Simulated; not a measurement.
Start from ZrSe2 in the CdI2 type structure (space group P-3m1, No. 164; a = 3.660 Å, c = 5.841 Å; layered, stacked along the Cartesian z axis; relaxed with 0.1 eV smearing). Axes: x lies along a and z along c of the hexagonal cell.

Computed with PBEsol-D3(BJ)/PAW, scalar-relativistic without spin-orbit coupling.

Perturbation: the cell is stretched by 1.43 % along z with no lateral relaxation, atoms relaxed at fixed cell.

Task: Predict the new energy relative to the base, stress and largest internal atomic displacement.

Result: The energy goes up by 1.1 meV/atom; the stress (xx, yy, zz, yz, xz, xy; compression positive) amounts to (-0.2, -0.2, -1.0, 0.0, 0.0, 0.0) GPa; the largest internal atomic displacement is 0.018 Å.

The cells carry an imposed strain or load. No phonon test of stability was made. All final runs are without spin polarisation.
